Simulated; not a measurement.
(Al,Ti)N: Al₃Ti₅N₈

A 32-atom cell of (Al,Ti)N started in the rock salt structure, site fractions Al 0.375, Ti 0.625, short-range order -0.07 in the first shell of the mixed sites (0 is random, a negative value favours unlike neighbours), space group Im-3m at the end, an ordered arrangement that its symmetry holds.

The mixing enthalpy is taken against the end members in the rock salt type (which need not be the stable form of AlN), relaxed in the same cell and mesh.

Method: PBE (plane waves to 420 eV, PAW). Scalar-relativistic, without spin–orbit coupling; the runs are not spin-polarised. Its k-point mesh 4×4×4, Fermi–Dirac width 0.05 eV.

* **volume per atom**: 9.21 Å³
* **N–Ti bonds**: 2.124 Å on average, from 2.096 to 2.164 (60)
* **Al–N bonds**: 2.052 Å on average, from 2.029 to 2.138 (36)
* **mixing enthalpy per site of the mixed sublattice**: 187 meV
* **departure of the mean lattice parameter from Vegard's line**: +0.3 %

```yaml
crystal:
  lattice:
    - [-4.19292, 4.19292, 4.19292]
    - [4.19292, -4.19292, 4.19292]
    - [4.19292, 4.19292, -4.19292]
  atoms:
    - { symbol: Ti, position: [0.00002, 0.25001, 0.75001] }
    - { symbol: Ti, position: [0.00000, 0.49998, 0.49999] }
    - { symbol: Ti, position: [0.99998, 0.74998, 0.24999] }
    - { symbol: Al, position: [0.25484, 0.00483, 0.74997] }
    - { symbol: Ti, position: [0.00000, 0.99998, 0.99999] }
    - { symbol: Al, position: [0.25483, 0.24998, 0.50481] }
    - { symbol: Ti, position: [0.25000, 0.50001, 0.25000] }
    - { symbol: Ti, position: [0.50000, 0.75000, 0.75001] }
    - { symbol: Ti, position: [0.24999, 0.75000, 0.00000] }
    - { symbol: Al, position: [0.49999, 0.00482, 0.50480] }
    - { symbol: Ti, position: [0.50000, 0.25001, 0.24999] }
    - { symbol: Al, position: [0.74516, 0.49515, 0.74997] }
    - { symbol: Al, position: [0.49999, 0.49513, 0.99512] }
    - { symbol: Ti, position: [0.74999, 0.75000, 0.50000] }
    - { symbol: Ti, position: [0.75000, 0.00001, 0.25000] }
    - { symbol: Al, position: [0.74515, 0.24998, 0.99512] }
    - { symbol: N, position: [0.50000, 0.75003, 0.25003] }
    - { symbol: N, position: [0.50000, 0.00797, 0.99203] }
    - { symbol: N, position: [0.50001, 0.25004, 0.75008] }
    - { symbol: N, position: [0.74203, 0.49204, 0.23407] }
    - { symbol: N, position: [0.50000, 0.49203, 0.50798] }
    - { symbol: N, position: [0.74203, 0.73406, 0.99204] }
    - { symbol: N, position: [0.74203, 0.00798, 0.75001] }
    - { symbol: N, position: [0.00002, 0.25000, 0.25001] }
    - { symbol: N, position: [0.74202, 0.25000, 0.50799] }
    - { symbol: N, position: [0.98406, 0.49203, 0.99203] }
    - { symbol: N, position: [0.99999, 0.74998, 0.74999] }
    - { symbol: N, position: [0.25798, 0.00798, 0.26597] }
    - { symbol: N, position: [0.01595, 0.00798, 0.50798] }
    - { symbol: N, position: [0.25797, 0.25000, 0.99204] }
    - { symbol: N, position: [0.25797, 0.49203, 0.75001] }
    - { symbol: N, position: [0.25798, 0.76596, 0.50798] }
```
